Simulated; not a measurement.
The slab is alpha-Al2O3(0001), fully hydroxylated, (sqrt3 x sqrt3)R30 cell, 3 oxygen layers, lowest OH layer fixed; cell 8.3 x 8.3 Å at 120°; about 4 Å thick over the host's atoms, 18 atoms held. Method: PBE-D3(BJ) (plane waves to 420 eV, PAW). k mesh 1 x 1 x 1. The slab states were run without spin polarisation. Slab thickness, cell and mesh are as stated and are not converged limits. Energies are static: no zero-point or thermal part. Each state was relaxed from one prepared geometry.

One BH3 a cell is brought to alpha-Al2O3(0001). Relaxed result near the molecule:

```
atom     x (Å)  y (Å)  z (Å)
------  ------  -----  -----
O(0)    -6.466  5.481  6.156
O(3)    -4.011  4.421  6.592
O(7)    -4.030  1.285  6.158
O(8)    -6.535  2.845  6.162
Al(10)  -4.845  5.586  5.329
H(48)   -6.295  5.211  7.086
H(51)   -3.248  4.987  6.841
H(52)   -5.917  0.193  7.029
H(54)   -1.412  4.728  6.948
H(55)   -4.485  2.130  6.280
H(56)   -6.116  2.956  7.041
B(a0)   -4.547  4.030  8.040
H(a1)   -3.620  4.154  8.810
H(a2)   -4.924  2.866  8.029
H(a3)   -5.463  4.793  8.347
```

### Question
What is the adsorption energy against the free BH3 and the slab before, and how much of it is dispersion?

### Answer
-1.02 eV (negative: bound); the D3 term gives -0.28 eV of it. Bonds to the surface: O(3)-B(a0) 1.59 Å.

Here BH3 is the monomer.
